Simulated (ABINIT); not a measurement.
Input and output of a self-consistent single point for In2Au3 (P-3m1, 5 atoms in the cell) (ABINIT)

Level of theory: PBEsol, norm-conserving pseudopotentials (PseudoDojo nc-sr-04 PBEsol standard) (plane waves; ABINIT).

Input:

```
# In2Au3, PseudoDojo nc-sr-04 PBEsol standard
pp_dirpath "./"
pseudos "In.upf, Au.upf"
acell 4.5740079278 4.5740079278 5.6887380000 Angstrom
rprim
         1.0000000000    0.0000000037    0.0000000000
        -0.5000000032    0.8660254020    0.0000000000
         0.0000000000    0.0000000000    1.0000000000
natom 5
ntypat 2
znucl 49 79
typat 1 1 2 2 2
xred
         0.6666666667    0.3333333333    0.3216700000
         0.3333333333    0.6666666667    0.6783300000
         0.6666666667    0.3333333333    0.8065400000
         0.3333333333    0.6666666667    0.1934600000
         0.0000000000    0.0000000000    0.0000000000
ecut 38
occopt 7
tsmear 0.136 eV
nband 53
kptopt 1
ngkpt 7 7 5
nshiftk 1
shiftk 0 0 0
nstep 80
tolvrs 1.0e-11
prtwf 0
prtden 0
enunit 2
```

The program printed (abridged):

```
 Symmetries : space group P-3 m 1 (#164); Bravais hP (primitive hexag.)

 -outvars: echo values of preprocessed input variables --------
            acell      8.6436223132E+00  8.6436223132E+00  1.0750156862E+01 Bohr
             ecut      3.80000000E+01 Hartree
           enunit           2
              ixc     -116133
         kptrlatt        7    0    0      0    7    0      0    0    5
          kptrlen      5.37507843E+01
            natom           5
            nband          53
            ngfft          48      48      60
             nkpt          32
            nstep          80
             nsym          12
           ntypat           2
           occopt           7
            rprim      1.0000000000E+00  3.7000000000E-09  0.0000000000E+00
                      -5.0000000320E-01  8.6602540200E-01  0.0000000000E+00
                       0.0000000000E+00  0.0000000000E+00  1.0000000000E+00
          spgroup         164
           tolvrs      1.00000000E-11
           tsmear      4.99790825E-03 Hartree
            typat      1  1  2  2  2
             xred      6.6666666667E-01  3.3333333333E-01  3.2167000000E-01
                       3.3333333333E-01  6.6666666667E-01  6.7833000000E-01
                       6.6666666667E-01  3.3333333333E-01  8.0654000000E-01
                       3.3333333333E-01  6.6666666667E-01  1.9346000000E-01
                      -5.5511151231E-17 -3.7007434154E-17 -5.5511151231E-17
            znucl       49.00000   79.00000

== DATASET  1 ==================================================================

 Real(R)+Recip(G) space primitive vectors, cartesian coordinates (Bohr,Bohr^-1):
 R(1)=  8.6436223  0.0000000  0.0000000  G(1)=  0.1156922  0.0667949  0.0000000
 R(2)= -4.3218112  7.4855965  0.0000000  G(2)= -0.0000000  0.1335899  0.0000000
 R(3)=  0.0000000  0.0000000 10.7501569  G(3)=  0.0000000  0.0000000  0.0930219
 Unit cell volume ucvol=  6.9556384E+02 bohr^3
 Angles (23,13,12)=  9.00000000E+01  9.00000000E+01  1.20000000E+02 degrees

 getcut: wavevector=  0.0000  0.0000  0.0000  ngfft=  48  48  60
         ecut(hartree)=     38.000   => boxcut(ratio)=   2.00119

12 -116133 2 -1 1940                          pspcod,pspxc,lmax,lloc,mmax
     nproj     2     2     2     0

12 -116133 3 -1 1340                          pspcod,pspxc,lmax,lloc,mmax
     nproj     2     2     2     1

   1.22025488E+04                                ecore*ucvol(ha*bohr**3)

_setup2: Arith. and geom. avg. npw (full set) are    7781.727    7781.714

--- !BeginCycle
solver: {iscf: 7, nstep: 80, nline: 4, wfoptalg: 0, }
tolerances: {tolvrs: 1.00E-11, }
...

     iter   Etot(hartree)      deltaE(h)  residm     vres2
 ETOT  1  -573.68111791135    -5.737E+02 2.685E-01 1.670E+03
 ETOT  2  -574.57782990895    -8.967E-01 6.780E-02 2.139E+03
 ETOT  3  -574.88346619003    -3.056E-01 1.512E-02 8.478E+01
 ETOT  4  -574.89073346416    -7.267E-03 7.744E-03 1.119E+01
 ETOT  5  -574.89197617951    -1.243E-03 4.131E-03 7.645E-01
 ETOT  6  -574.89207303403    -9.685E-05 2.715E-03 8.007E-03
   [... 3 lines left out ...]
 ETOT 10  -574.89207437519    -5.722E-09 1.276E-03 3.449E-07
 ETOT 11  -574.89207437527    -8.390E-11 7.196E-04 4.333E-08
 ETOT 12  -574.89207437526     8.981E-12 1.249E-03 7.282E-10
 ETOT 13  -574.89207437526     6.708E-12 6.170E-04 1.756E-11
 ETOT 14  -574.89207437527    -1.626E-11 8.895E-04 3.210E-12

 At SCF step   14       vres2   =  3.21E-12 < tolvrs=  1.00E-11 =>converged.

 Cartesian components of stress tensor (hartree/bohr^3)
  sigma(1 1)= -2.40322144E-05  sigma(3 2)=  0.00000000E+00
  sigma(2 2)= -2.40322182E-05  sigma(3 1)=  0.00000000E+00
  sigma(3 3)= -1.73963649E-05  sigma(2 1)= -1.24937826E-13

 ----iterations are completed or convergence reached----

 reduced coordinates (array xred) for    5 atoms
       0.666666666667      0.333333333333      0.321670000000
       0.333333333333      0.666666666667      0.678330000000
       0.666666666667      0.333333333333      0.806540000000
       0.333333333333      0.666666666667      0.193460000000
      -0.000000000000     -0.000000000000     -0.000000000000
 cartesian forces (eV/Angstrom) at end:
    1      0.00000000000000     0.00000000000000     0.02952880225683
    2     -0.00000000000000    -0.00000000000000    -0.02952880225683
    3     -0.00000000000000    -0.00000000000000     0.12782651932097
    4      0.00000000000000    -0.00000000000000    -0.12782651932097
    5     -0.00000000000000    -0.00000000000000    -0.00000000000000
 frms,max,avg= 4.7904863E-02 1.2782652E-01   0.000E+00  0.000E+00  0.000E+00 e/A
 length scales=  8.643622313190  8.643622313190 10.750156861740 bohr
              =  4.574007927800  4.574007927800  5.688738000000 angstroms
 Fermi (or HOMO) energy (hartree) =   0.35972   Average Vxc (hartree)=  -0.44801
 Eigenvalues (hartree) for nkpt=  32  k points:
 kpt#   1, nband= 53, wtk=  0.00408, kpt=  0.0000  0.0000  0.0000 (reduced coord)
  -3.55125   -3.55124   -3.52846   -1.76201   -1.76176   -1.76123   -1.76123   -1.76122
  -1.76122   -1.73960   -1.73960   -1.73689   -0.18604   -0.18479   -0.18479   -0.18252
  -0.18252   -0.18056   -0.17846   -0.17846   -0.17441   -0.17441   -0.01411    0.10001
   0.14294    0.14294    0.14612    0.14612    0.15528    0.15877    0.15877    0.18920
   0.20372    0.20372    0.22317    0.22317    0.24188    0.24188    0.25930    0.27154
   0.41804    0.44665    0.44665    0.48295    0.50945    0.50945    0.51951    0.54110
   0.54110    0.60270    0.65144    0.67566    0.67924
      occupation numbers for kpt#   1
   2.00000    2.00000    2.00000    2.00000    2.00000    2.00000    2.00000    2.00000
   2.00000    2.00000    2.00000    2.00000    2.00000    2.00000    2.00000    2.00000
   2.00000    2.00000    2.00000    2.00000    2.00000    2.00000    2.00000    2.00000
   2.00000    2.00000    2.00000    2.00000    2.00000    2.00000    2.00000    2.00000
   2.00000    2.00000    2.00000    2.00000    2.00000    2.00000    2.00000    2.00000
   0.00000    0.00000    0.00000    0.00000    0.00000    0.00000    0.00000    0.00000
   0.00000    0.00000    0.00000    0.00000    0.00000
 prteigrs : prtvol=0 or 1, do not print more k-points.

 Fermi (or HOMO) energy (eV) =   9.78835   Average Vxc (eV)= -12.19095
 Eigenvalues (   eV  ) for nkpt=  32  k points:
 kpt#   1, nband= 53, wtk=  0.00408, kpt=  0.0000  0.0000  0.0000 (reduced coord)
 -96.63436  -96.63403  -96.01417  -47.94673  -47.93980  -47.92560  -47.92560  -47.92521
 -47.92521  -47.33695  -47.33695  -47.26319   -5.06248   -5.02839   -5.02839   -4.96652
  -4.96652   -4.91328   -4.85601   -4.85601   -4.74597   -4.74597   -0.38403    2.72152
   3.88961    3.88961    3.97613    3.97613    4.22530    4.32028    4.32028    5.14836
   5.54362    5.54362    6.07285    6.07285    6.58192    6.58192    7.05584    7.38906
  11.37533   12.15386   12.15386   13.14160   13.86294   13.86294   14.13661   14.72406
  14.72406   16.40030   17.72671   18.38559   18.48315
 prteigrs : prtvol=0 or 1, do not print more k-points.

--- !EnergyTerms
comment             : Components of total free energy in Hartree
kinetic             :  2.11041817234636E+02
hartree             :  1.33689422486918E+02
xc                  : -1.15080278379022E+02
Ewald energy        : -3.73566129712546E+02
psp_core            :  1.75433915833618E+01
local_psp           : -4.26213131114466E+02
non_local_psp       : -2.23066383060307E+01
internal            : -5.74891546207148E+02
'-kT*entropy'       : -5.28168124269241E-04
total_energy        : -5.74892074375272E+02
total_energy_eV     : -1.56436089138972E+04
band_energy         : -4.91019555245747E+01
...

-Cartesian components of stress tensor (GPa)         [Pressure=  6.4197E-01 GPa]
- sigma(1 1)= -7.07052040E-01  sigma(3 2)=  0.00000000E+00
- sigma(2 2)= -7.07052152E-01  sigma(3 1)=  0.00000000E+00
- sigma(3 3)= -5.11818639E-01  sigma(2 1)= -3.67579712E-09

 Calculation completed.
```

The run converged in 14 iterations.

The starting cell comes from a database of computed structures (which also holds hypothetical and non-ambient phases and stackings), without a prior relaxation at this level. Its lattice was rescaled by a random factor within 2.5 % of one.

Cost on one core of a shared machine: roughly 10 min.
